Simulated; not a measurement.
Defect migration in CaCl2 (P4_2/mnm): Cl vacancy, charge state +1. Computed with PBE, PAW (plane waves to 420 eV).

Settings: 72 host sites, the relaxed PBE lattice, the Γ point alone, smearing 0.01 eV, spin-restricted, no image-charge correction. No zero-point or tunnelling terms. The charge state is imposed; whether it is stable for some Fermi level was not computed. Forms of the defect that were not tried may lie lower.

Barriers: single points on a 2×2×2 k-point mesh shifted by half a step at the bands' geometries.

The step: one Cl atom jumps into the vacancy from a nearby Cl site. Atoms about the jump, Cartesian Å from the middle of the jump, before and after:

```csv
atom,x0,y0,z0,x1,y1,z1
Cl1,0.30,-1.51,1.00,-0.30,1.51,-1.00
Ca2,-1.84,0.17,1.25,-1.87,0.58,1.03
Ca3,1.58,-2.86,-1.08,1.77,-3.05,-1.30
```

Give the saddle-point geometry and the barrier.


```
atom      x      y      z
----  -----  -----  -----
Cl1    0.18  -0.23  -0.35
Ca2   -1.93   0.35   1.14
Ca3    1.50  -2.62  -1.22
```
It lies 0.45 eV above the start and 0.45 eV above the end. The program found a first-order saddle point.
